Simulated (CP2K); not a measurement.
A self-consistent single point of BaF2 (Fm-3m, 3 atoms in the cell) with CP2K.

Level of theory: PBE, GPW, DZVP-MOLOPT-SR-GTH basis, GTH-PBE potentials (GTH_POTENTIALS) (CP2K).

```
BaF2
1.0
    4.38406     0.00000     0.00000
    2.19203     3.79671     0.00000
    2.19203     1.26557     3.57957
Ba F
1 2
Direct
  0.00000   0.00000   0.00000
  0.25000   0.25000   0.25000
  0.75000   0.75000   0.75000
```

Reference input (self-consistent single point, DFT PBE, GPW, DZVP-MOLOPT-SR-GTH basis, GTH-PBE potentials (GTH_POTENTIALS)): CUTOFF = 550 Ry; REL_CUTOFF = 50 Ry; SMEAR/METHOD = FERMI_DIRAC; ELECTRONIC_TEMPERATURE = 116.05 K; KPOINTS/SCHEME = MONKHORST-PACK 6 6 6; GAMMA_CENTERED = T; XC_FUNCTIONAL = PBE; Ba/BASIS_SET = DZVP-MOLOPT-SR-GTH; Ba/POTENTIAL = GTH-PBE-q10; F/BASIS_SET = DZVP-MOLOPT-SR-GTH; F/POTENTIAL = GTH-PBE-q7; METHOD = GPW. This run's input differs from it in these lines:

```diff
@@ -40,4 +40,3 @@
     &KPOINTS
-      SCHEME MONKHORST-PACK 6 6 6
-      GAMMA_CENTERED T
+      SCHEME MONKHORST-PACK 5 5 5
     &END KPOINTS
```

Output (repeated stretches shortened):

```
 SCF WAVEFUNCTION OPTIMIZATION

  Step     Update method      Time    Convergence         Total energy    Change
     1 NoMix/Diag. 0.30E+00      -     1.88900084       -74.2374767372 -7.42E+01
     2 Broy./Diag. 0.30E+00      -     0.06282169       -71.0952613119  3.14E+00
     3 Broy./Diag. 0.30E+00      -     0.04266639       -73.3504723079 -2.26E+00
     4 Broy./Diag. 0.30E+00      -     0.01784260       -74.1068931150 -7.56E-01
     5 Broy./Diag. 0.30E+00      -     0.01136285       -73.8840942074  2.23E-01
     6 Broy./Diag. 0.30E+00      -     0.00883491       -74.2459292530 -3.62E-01
   [... 4 lines left out ...]
    11 Broy./Diag. 0.30E+00      -     0.00003256       -74.2279273620  4.84E-04
    12 Broy./Diag. 0.30E+00      -     0.00000278       -74.2280566766 -1.29E-04
    13 Broy./Diag. 0.30E+00      -     0.00000184       -74.2280477666  8.91E-06
    14 Broy./Diag. 0.30E+00      -     0.00000020       -74.2280468586  9.08E-07
  *** SCF run converged in    14 steps ***

  Overlap energy of the core charge distribution:               0.00000000000000
  Self energy of the core charge distribution:               -180.86464169914757
  Core Hamiltonian energy:                                     46.61756633504861
  Hartree energy:                                              73.24211633760679
  Exchange-correlation energy:                                -13.22308783210243
  Electronic entropic energy:                                  -0.00000000000000
  Fermi energy:                                                 0.14438950048425

  Total energy:                                               -74.22804685859462
  Total energy (extrapolated to T->0):                        -74.22804685859462

   [... lines left out ...]

 STRESS| Analytical stress tensor [bar]
 STRESS|                        x                   y                   z
 STRESS|      x        3.13399005302E+04   1.86838227804E+02   1.32114503883E+02
 STRESS|      y        1.86838227804E+02   3.11241805776E+04   7.62463824895E+01
 STRESS|      z        1.32114503883E+02   7.62463824895E+01   3.10701425012E+04
 STRESS| 1/3 Trace                                             3.11780745363E+04
```

The run converged in 14 iterations. Against the reference run the free energy hardly moves (within 1 meV/atom), the pressure stays at 3.12 GPa and the gap on the mesh goes from 6.963 to 6.951 eV.

The starting cell has typed, rounded lattice constants, without a prior relaxation at this level. Values carry the incompleteness of an atom-centred basis. With a pressure of about 3 GPa the cell is away from its equilibrium volume at this level.

Cost on one core of a shared machine: roughly 30 s.
